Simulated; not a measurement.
**A constructed model of the (111)A surface of zinc-blende BP (in the relaxation 1 B–O bonds formed), B-terminated, 2x2 O adatom started at H3, which it left in the relaxation (moving about 2 Å) to bond to a single B atom (bottom of the slab: 3 H on 4 bottom sites)**

All values below come from PBE (plane waves to 420 eV, PAW).

Slab: 44 atoms, 13.5 Å thick at the start with caps and adatoms (thin: gaps and levels are the slab's own); k 4x4x1, smearing 0.025 eV, dipole-corrected; 8 atoms held, the rest relaxed; symmetry of the start imposed; spin-polarised, ending with about 1.0 μB a cell, a value that depends on the mesh; orders that need a larger cell were not tried, no spin-orbit, no U. The slab shows no gap over 0.04 eV on its mesh. It is one candidate, not shown to be the stable structure of the face.

The work function of the top face is 6.42 eV and the energy released by relaxation is 4.12 eV. The cost is around 70 core-minutes (rough).
